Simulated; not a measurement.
Base system: GaN in the zinc blende structure (space group F-43m, No. 216; a = 4.5485 Å). Axes: x, y, z lie along the cube axes.

Modification: uniaxial strain ε_xx = +1.91 %, all other strain components held at zero; the atoms relax in the strained cell.

Levels (PAW): PBE (420 eV, spin-orbit coupling left out); HSE06+SOC (420 eV, with spin-orbit coupling).

The geometry is relaxed with PBE.

| Property | Value |
|---|---|
| PBE band gap | 1.39 eV |
| PBE valence-band top at Γ | 0.00, 0.00, -0.09 eV |

With HSE06+SOC at the same geometry, the band gap increases by 1.18 eV (1.39 eV → 2.57 eV); the valence-band top at Γ (three highest Kramers pairs, from the VBM) becomes 0.00, -0.01, -0.10 eV (PBE: 0.00, 0.00, -0.09 eV).

Single points use the geometry relaxed with PBE. The spin-orbit shifts are approximate. Stability against distortions was not tested. This is not the structure that GaN has at room temperature and ambient pressure.
